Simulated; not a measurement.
Band offset of GaAs/ZnSe (110) on Ge by the potential line-up, from a (110) superlattice of 7 layers of GaAs and 7 of ZnSe (both in the zinc blende type), in-plane lattice that of Ge; the cell holds Ga7As7Zn7Se7; the substrate's cell, relaxed on its own mesh, departs from cubic by 0.3 %. Offsets are the edge of ZnSe less that of GaAs.

Methods: PBE (plane waves to 420 eV, PAW); r2SCAN (plane waves to 500 eV, PAW); HSE06 (plane waves to 420 eV, PAW); HSE06 with spin-orbit coupling (plane waves to 420 eV, PAW). Geometries and values that name no level are of the first. Values not marked SOC have no spin–orbit coupling; PBE gaps are too small against experiment. Its k-point mesh 8×6×1, Fermi–Dirac width 0.01 eV. HSE06 ran on meshes of its own (4×3×1, 5×4×5, 4×3×4); its edges and gaps are taken over the mesh and over extra points off it, mostly where PBE has its edges.

```json
[
 {"quantity (eV)": "valence edge over the bulk's mean potential (HSE06)", "GaAs": "1.178", "ZnSe": "0.712"},
 {"quantity (eV)": "conduction edge over the same (HSE06)", "GaAs": "2.142", "ZnSe": "2.915"}
]
```

In the superlattice the mean electrostatic potential energy in ZnSe lies -0.504 eV against that in GaAs (PBE).

Question: Work out the offsets and the type of alignment.

Answer: Valence: 0.712 − (1.178) + (-0.504) = -0.97 eV. Conduction: 2.915 − (2.142) + (-0.504) = +0.27 eV. The junction is type I (straddling).
